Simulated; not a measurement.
We consider antifluorite Li2S, described by B3LYP (VWN-RPA form) (plane waves, PAW).

Settings: plane-wave cutoff 460 eV, 8×8×8 k mesh, Fermi–Dirac smearing 0.01 eV, scalar-relativistic PAW data made under PBE.

Cell (relaxed at this level):

Li$_{2}$S is modelled in the cubic space group Fm-3m (No. 225), the anti-fluorite structure, Pearson symbol cF12. Lattice parameters: a = b = c = 5.718 Å, α = β = γ = 90.00°. Li on 8c has 4 S at 2.476 Å (tetrahedral). S on 4a has 8 Li at 2.476 Å (cubic). (Neighbours: up to the widest gap in distance over summed covalent radii, below 1.35, at either atom; cation-cation and far metal-metal contacts left out.)
(The calculation used a cell of 3 atoms; values per cell refer to that cell.)

**Question.** What does this level give for the bulk modulus, band gap, smallest direct gap on the k points sampled and pressure derivative B′ of the bulk modulus?

**Answer.** 
- bulk modulus = 41.0 GPa
- band gap = 4.94 eV (on the SCF k mesh) (indirect)
- smallest direct gap on the k points sampled = 5.83 eV
- pressure derivative B′ of the bulk modulus = 3.9

Computed values are for the static lattice.

Cost on a shared machine: around 10 core-minutes (rough).
